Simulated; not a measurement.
Base system: LiCrO2 (space group R-3m, No. 166; ferromagnetic).

```yaml
crystal:
  lattice:
    - [1.47235, 0.85006, 4.79732]
    - [-1.47235, 0.85006, 4.79732]
    - [0.00000, -1.70012, 4.79732]
  atoms:
    - { symbol: Li, position: [0.00000, 0.00000, 0.00000] }
    - { symbol: Cr, position: [0.50000, 0.50000, 0.50000] }
    - { symbol: O, position: [0.24116, 0.24116, 0.24116] }
    - { symbol: O, position: [0.75884, 0.75884, 0.75884] }
```

Computed with Kohn–Sham DFT with the PBE functional, run with PAW and 420 eV plane waves, no spin-orbit coupling.

Each order is relaxed in cell and atoms; arrows give the starting signs on the magnetic atoms.

One change was made to it. Results:

The shortest interatomic distance falls by 0.005 Å to 2.005 Å; the band gap rises by 0.41 eV (1.15 eV → 1.56 eV); the energy decreases by 26 meV/atom.

Task: Name the change that was made.
(A) ↑↓ start, q = (0, 0, 1/2), 8 atoms
(B) non-magnetic
(C) ↑↓ start, q = (0, 1/2, 1/2), 8 atoms
(D) ↑↓ start, q = (1/2, 1/2, 1/2), 8 atoms

Result: A, ↑↓ start, q = (0, 0, 1/2), 8 atoms. For comparison, the band gap in the other runs: non-magnetic gives zero; ↑↓ start, q = (0, 1/2, 1/2), 8 atoms gives 1.49 eV; ↑↓ start, q = (1/2, 1/2, 1/2), 8 atoms gives 1.40 eV.

Other magnetic orders, which the real material may have, were not ruled out. Whether these cells are dynamically stable was not tested. No Hubbard U is applied, and correlation can decide whether such a compound is a metal. Where the two band edges lie in opposite spin channels, the gap is a spin-flip gap. Spin-polarised in the final run: ↑↓ start, q = (0, 0, 1/2), 8 atoms, base, ↑↓ start, q = (0, 1/2, 1/2), 8 atoms and ↑↓ start, q = (1/2, 1/2, 1/2), 8 atoms; the other runs are not.
